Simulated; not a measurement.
By PBEsol, the system below comes out a metal.

Here is the system:

```
CELL_PARAMETERS angstrom
      2.45730     0.00000     0.00000
      0.00000     2.45730     0.00000
      1.22865    -1.22865     1.73758
ATOMIC_POSITIONS crystal
  Ni 0.00000 0.00000 0.00000
```

Space group of this cell: Fm-3m, fcc (Cu type). The cell is taken as given; by PBEsol its mean pressure is -2.3 GPa.

Signs of the converged moments (0: under 0.4 μB), in the order of the atoms: +.

All values below come from PBEsol (plane waves, PAW).

The current runs along the normal of the first two printed vectors; no spin-orbit coupling. Scaled by the factor s: all lengths (ions clamped).

```
s     mean pressure (GPa)  ballistic conductance per area (both spins) (× 10¹⁵ S/m²)
----  -------------------  ---------------------------------------------------------
0.98                 13.1                                                       2.02
1.00                 -2.3                                                       1.91
1.02                -13.6                                                          ?
```

Q: Take the slope of the ballistic conductance per area (both spins) against ln s from the two given rows, extrapolate to s = 1.02, and say what the run there gives.

A: Slope = (2.02 − 1.91) / ln 0.98 = -5.44 × 10¹⁵ S/m². The line gives 1.91 + (-5.44) × ln 1.02 = 1.80 × 10¹⁵ S/m². The run gives 1.84 × 10¹⁵ S/m², so the line overshoots the fall from 1.91. The runs do not share their k-meshes (34³ at s = 0.98 and 32³ otherwise; across the current, 36 × 36 at s = 1.02 and 38 × 38 otherwise), so these three rows cannot tell real curvature from mesh noise.
